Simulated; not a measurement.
Data:

```yaml
crystal:
  lattice:
    - [3.11019, 0.00000, 0.00000]
    - [-1.55509, 2.69350, 0.00000]
    - [0.00000, 0.00000, 3.42091]
  atoms:
    - { symbol: Hf, position: [0.00000, 0.00000, 0.00000] }
    - { symbol: B, position: [0.33333, 0.66667, 0.50000] }
    - { symbol: B, position: [0.66667, 0.33333, 0.50000] }
```

A single point on HfB2 with a change (pressure 5 GPa), its geometry relaxed at that pressure with PBEsol without spin-orbit coupling.

Level of theory: plane-wave PAW DFT at the PBEsol level (unnamed code 420 eV), with spin-orbit coupling. Settings: 17×17×14 k-points, 0.05 eV Fermi–Dirac smearing.

Problem. Estimate the pressure that the calculation with spin-orbit coupling gives at this fixed geometry.

Solution. 4.6 GPa.

Problem. What band gap does the calculation give?

Solution. Zero.

Single points use the geometry relaxed with PBEsol. Load acts through the strain it causes; cell and atoms are relaxed under it. No phonon test of stability was made. No other phases were tried under pressure. The cell was made from HfB2 (space group P6/mmm, No. 191) by this change: pressure 5 GPa.
